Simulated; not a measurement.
Lattice thermal conductivity (direction average) of BP in the zinc blende structure from the phonon Boltzmann equation with three-phonon and isotope scattering, PBEsol; third-order constants from a 128-atom supercell out to 4.7 Å, harmonic mesh 8×8×8, k mesh 8×8×8, scattering mesh 19×19×19. Dynamical quadrupoles are not included, which affects long acoustic waves in this non-centrosymmetric crystal.

| T (K) | κ (W/m/K) |
|---|---|
| 200 | ? |
| 250 | 765 |
| 300 | 584 |
| 400 | 398 |
| 500 | 305 |
| 600 | 248 |
| 800 | 182 |
| 1000 | 145 |

Problem. Fit a power law y = A x^b to κ (y) against T (x) over the rows shown, predict the withheld row, and say how far to trust it.

Solution. With u = ln x and v = ln y, the means are 6.203 and 5.773, Σ(u−ū)(v−v̄) = -1.820 and Σ(u−ū)² = 1.525, so the slope is -1.19 and the intercept 13.18. The largest residual of the fit is 40. At x = 200 it predicts 946; the computed value is 1100, so the extrapolation misses by -153.5 (-14.0 %). The form of the fit is imposed, not derived, and one withheld row is a single test of it.

Four-phonon, boundary and defect scattering are left out; adding them would lower the computed value.

The crystal is held in this phase throughout; melting and phase transitions are not modelled.
